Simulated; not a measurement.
**MgSe: x(Ca) = 0.75, 8 atoms, Cmmm**

The reference is MgSe in the rock salt structure (space group Fm-3m, No. 225; a = 5.4722 Å).

The other end (x = 1) is CaSe in the rock salt structure (space group Fm-3m, No. 225): 26.12 Å³/atom, gap 2.52 eV.

One thing is altered: a fraction x = 0.75 of the Mg sites is given to Ca, ordered in a cell of 8 atoms (starting symmetry Cmmm) and fully relaxed.

Computed with an electronic-structure code, r2SCAN, PAW, cutoff 500 eV, no spin-orbit coupling. Settings: 5×5×8 k-points, 0.05 eV Fermi–Dirac smearing, for the changed cell.

```json
[
 {"quantity": "volume per atom", "base": "20.48 Å³", "changed": "24.73 Å³", "shift": "+4.25 Å³"},
 {"quantity": "density", "base": "4.19 g/cm³", "changed": "3.86 g/cm³", "shift": "-0.322 g/cm³"},
 {"quantity": "shortest interatomic distance", "base": "273.6 pm", "changed": "283.6 pm", "shift": "+10.0 pm"},
 {"quantity": "band gap", "base": "2.48 eV", "changed": "2.67 eV", "shift": "+0.19 eV"},
 {"quantity": "gap character (in this cell's own zone, which can be folded)", "base": "–", "changed": "direct at Γ", "shift": "–"},
 {"quantity": "valence-band top at Γ (three highest levels, from the VBM)", "base": "0.00, 0.00, 0.00 eV", "changed": "0.00, -0.01, -0.03 eV", "shift": "–"},
 {"quantity": "mixing energy", "base": "–", "changed": "+27 meV/atom", "shift": "–"},
 {"quantity": "deviation of the volume from the linear (Vegard-type) interpolation", "base": "–", "changed": "+0.1 %", "shift": "–"},
 {"quantity": "bowing parameter b of this ordering, from Eg = [1−x] Eg[0] + x Eg[1] − b x [1−x]", "base": "–", "changed": "-0.9 eV", "shift": "–"},
 {"quantity": "mean first-shell distances", "base": "–", "changed": "Mg–Se 2.839 Å (end compound 2.736 Å), Ca–Se 2.939 Å (end compound 2.967 Å)", "shift": "–"}
]
```

These are small ordered cells, not random alloys; other orderings at the same x differ. Whether these cells are dynamically stable was not tested. Labels are those of the standard path for the cell's own space group.
